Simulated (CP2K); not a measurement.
Troubleshooting CP2K: a failed run on GeO2 (P3_121, 9 atoms in the cell). The aim is a self-consistent single point with DFT revPBE, GPW, DZVP-MOLOPT-SR-GTH basis, GTH-PBE potentials (GTH_POTENTIALS).

Cell that was meant: a = 5.0448 Å, b = 5.0448 Å, c = 5.7406 Å, α = 90.00°, β = 90.00°, γ = 120.00°.

Part of the input:

```
      CUTOFF 450
      REL_CUTOFF 50
      NGRIDS 5
    &SCF
      SCF_GUESS ATOMIC
      EPS_SCF 1E-6
      MAX_SCF 100
```

Output (repeated stretches shortened):

```
 Possible matches for unknown subsection

 SCF

   keyword CUTOFF in section %__ROOT__%FORCE_EVAL%DFT%MGRID score:  105
   keyword CUTOFF in section %__ROOT__%FORCE_EVAL%PROPERTIES%TDDFPT%MGRID score:  105
   keyword CUTOFF in section %__ROOT__%FORCE_EVAL%PROPERTIES%RIXS%TDDFPT%MGRID score:  105
   keyword NGRIDS in section %__ROOT__%FORCE_EVAL%DFT%MGRID score:  104
   subsection RS_GRID in section %__ROOT__%FORCE_EVAL%DFT%MGRID score:  104

 *******************************************************************************
 *   ___                                                                       *
 *  /   \                                                                      *
 * [ABORT]                                                                     *
 *  \___/                 unknown subsection SCF of section MGRID              *
 *    |                                                                        *
 *  O/|                                                                        *
 * /| |                                                                        *
 * / \                                               input/input_parsing.F:192 *
 *******************************************************************************

 ===== Routine Calling Stack =====

            5 section_vals_parse
            4 section_vals_parse
            3 section_vals_parse
            2 section_vals_parse
            1 read_input
Abort(1) on node 0 (rank 0 in comm 0): application called MPI_Abort(MPI_COMM_WORLD, 1) - process 0
```

Question: From the messages shown, name the fault and mend the input.

Answer: The fault is a section without its end line. Sections nest, and the parser loses its place. To fix it, close the section. The program stopped before any SCF iteration.

An input that runs soundly differs in these lines (not the only fix; some lines may just follow from the change or write a value another way):
```diff
+    &END MGRID
```

With that input, the run converged in 18 iterations: free energy E − TS -2942.8661 eV; top of the valence band (on the code's own zero) 1.03 eV; gap on the k-point mesh 3.25 eV; pressure 2.43 GPa; largest force (vector length) 0.082 eV/Å (DFT revPBE, GPW, DZVP-MOLOPT-SR-GTH basis, GTH-PBE potentials (GTH_POTENTIALS)).

On the sound input: the starting cell comes from a database of computed structures (which also holds hypothetical and non-ambient phases and stackings), without a prior relaxation at this level. Its lattice was rescaled by a random factor within 2.5 % of one. Values carry the incompleteness of an atom-centred basis. The potentials were made for another functional than the one used.
